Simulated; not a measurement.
We look at the energy of the planar defects of cell A: its excess over the perfect crystal divided by two times its cross-section, so a mean of the two. Reaction: 32 Ru (hcp) → cell A.

Cell A: a periodic cell of Ru (hcp, P6₃/mmc) with two planar defects, both twin boundaries (the crystal is mirrored across each), parallel to (1 0 -1 2), composition Ru32, 17.4 Å² in cross-section and 25.6 Å long, its in-plane vectors held at the host's; spin state with PBE: run without spin, k-point mesh 13×6×2.
```
Ru
1.0
    2.72194     0.00000     0.00000
    0.00000     6.37688    -0.00021
    0.00000    -0.00068    25.56475
Ru
32
Cartesian
  1.36097   1.37816  13.14750
  0.00000   5.74832  14.12728
  0.00000   3.14770  14.65065
  1.36097   1.14401  15.74725
  1.36097   4.90973  16.24240
  0.00000   2.88628  17.30188
  0.00000   0.26448  17.84955
  1.36097   4.61791  18.90882
  1.36097   2.00675  19.40417
  0.00000   6.37994  20.50057
  0.00000   3.77931  21.02393
  1.36097   1.77260  22.00392
  1.36097   5.39529  22.64701
  0.00000   3.48554  23.96714
  0.00000   0.87575  23.96677
  1.36097   5.39558  25.28685
  1.36097   4.13235  12.50421
  0.00000   2.27501  11.18466
  0.00000   6.04209  11.18408
  1.36097   4.13206   9.86437
  1.36097   1.37878   9.22165
  0.00000   5.74878   8.24171
  0.00000   3.14808   7.71819
  1.36097   1.14432   6.62186
  1.36097   4.91002   6.12639
  0.00000   2.88657   5.06704
  0.00000   0.26487   4.51964
  1.36097   4.61829   3.46009
  1.36097   2.00712   2.96482
  0.00000   6.38023   1.86828
  0.00000   3.77954   1.34476
  1.36097   1.77266   0.36503
```

Reference: Ru (hcp, P6₃/mmc), 2 atoms in the cell, the relaxed perfect crystal repeated, atoms not moved again; spin state with PBE: run without spin, k-point mesh 13×6×22 on the run's own vectors.

Plane-wave PAW calculations with the program, its default PAW set, cutoff 420 eV, 500 eV for r2SCAN. The structures are at rest with PBE, within the held lattices; other levels are single points on them. Neutral cells; Fermi-Dirac smearing of at most 0.10 eV in the solids, energies taken to zero width. The lattices are those relaxed with PBE, so at other levels the solids can be strained, which adds to the spread. Larger cells are relaxed from a start prepared with the learned potential CHGNet, on a coarser mesh till forces fall under 0.03 eV/Å, which some starts already meet. A dispersion term (D3(BJ), or D4 for r2SCAN) was computed beside these levels and is taken off wherever the name lacks it. No zero-point or thermal terms. The structures are the rest points that the relaxations reached, not proven lowest. No correction for cell size. The meshes may leave some tens of mJ/m² unsettled. Cell A has symmetry Pmma within 0.02 Å and got no random move, so less symmetric positions, which may lie lower, weren't tried. Values are rounded to 10 mJ/m².

Give the value at the level r2SCAN.

960 mJ/m², for 32 Ru (hcp) → cell A.

What do the other levels give, and how wide is the spread?


```
Functional  value (mJ/m²)  less r2SCAN
----------  -------------  -----------
PBE                   930          -30
```

The levels shown span only 30 mJ/m², too little to tell them apart.
